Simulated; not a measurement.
**Computed paths: interstitial Al in zinc-blende AlSb, charge state +1**

Defect: interstitial Al in zinc-blende AlSb, charge state +1. Method: PBE, PAW (plane waves to 420 eV).

Settings: 64 host sites, the relaxed PBE lattice, one k-point at (0.250, 0.250, 0.250), smearing 0.01 eV, spin-restricted, no image-charge correction. Energies are static. Spin-orbit coupling is left out. The charge state is imposed; whether it is stable for some Fermi level was not computed. Sites that were not tried may lie lower.

Barriers: single points on a 2×2×2 k-point mesh shifted by half a step at the bands' geometries (they differ from the bands' own by up to 0.23 eV, and are uncertain by about as much).

```tsv
Route	Start site over the lowest site run (eV)	Hop (Å)	Forward barrier (eV)	Backward barrier (eV)	Neighbours at the start	Neighbours at the saddle	Saddle order	Forward, on the band's own sampling (eV)
a direct jump of one Al atom	0.00	2.62	1.27	0.77	3 Al at 2.80, Al at 2.82; 3 Sb at 3.11, 3 Sb at 3.16 Å	3 Al at 2.73; 3 Sb at 2.76 Å	not checked, on a symmetry element	1.03
```

Paths come from climbing-image nudged elastic band runs.  A band can be held on a symmetry element, so unchecked saddle points there may be too high.

The whole set of runs took around 2.1 core-hours (rough).
